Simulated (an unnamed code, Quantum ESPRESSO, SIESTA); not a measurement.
LaSi2Ni (Cmcm, 8 atoms in the cell) computed with different codes at matched settings

Self-consistent single point, at a second geometry (lattice scaled by 0.98). First geometry:

```
LaSi2Ni
1.0
    2.11490    -8.30956     0.00000
    2.11490     8.30956     0.00000
    0.00000     0.00000     4.08984
La Si Ni
2 4 2
Cartesian
  2.11490  -6.51669   1.02246
  2.11490   6.51669   3.06738
  2.11490  -0.68188   1.02246
  2.11490   0.68188   3.06738
  2.11490   4.15628   1.02246
  2.11490  -4.15628   3.06738
  2.11490  -3.02850   1.02246
  2.11490   3.02850   3.06738
```

Shared settings, as the unnamed code writes them: kpoints.mp_grid.grid = 5 5 5; scf.occupations.method = gaussian; scf.occupations.width = 0.05 eV. Potentials and cutoffs stand in the table.

```json
[
 {"code": "SIESTA", "model": "GGA PBEsol, numerical atomic orbitals TZP, PseudoDojo PBEsol standard norm-conserving potentials (rewritten from UPF to PSML)", "ΔF from the first geometry (meV/atom)": "2.0", "pressure (GPa)": "4.40", "largest force (eV/Å)": "0.301", "cutoff": "grid 350 Ry"},
 {"code": "Quantum ESPRESSO", "model": "PBEsol, SSSP 1.1.2 efficiency (PBE) pseudopotentials", "ΔF from the first geometry (meV/atom)": "6.2", "pressure (GPa)": "4.96", "largest force (eV/Å)": "0.145", "cutoff": "50 Ry"},
 {"code": "unnamed code", "model": "PBEsol, PAW files made with PBE", "ΔF from the first geometry (meV/atom)": "4.0", "pressure (GPa)": "4.60", "largest force (eV/Å)": "0.144", "cutoff": "420 eV"}
]
```

Size of the force on each atom (eV/Å): Sizes of forces hide their directions.

```
code                La1    La2    Si3    Si4    Si5    Si6    Ni7    Ni8
----------------  -----  -----  -----  -----  -----  -----  -----  -----
SIESTA            0.301  0.301  0.286  0.286  0.080  0.080  0.062  0.062
Quantum ESPRESSO  0.083  0.083  0.062  0.062  0.090  0.090  0.145  0.145
unnamed           0.069  0.069  0.059  0.059  0.087  0.087  0.144  0.144
```

On the unnamed code's run: spin polarisation is off.

The spread over the programs that give each value: ΔF from the first geometry within 4.2 meV/atom; pressure within 0.56 GPa; largest force within 0.157 eV/Å.

SIESTA uses small atom-centred bases, whose incompleteness enters pressures, forces and empty levels differently from a plane-wave cutoff. The unnamed code's pressure is given at a fixed set of plane waves, as the other plane-wave codes print theirs.

The starting cell comes from a database of computed structures (which also holds hypothetical and non-ambient phases and stackings), without a prior relaxation at this level. For this run, on top of that: lattice scaled by 0.98.

Keys are those of the unnamed code.
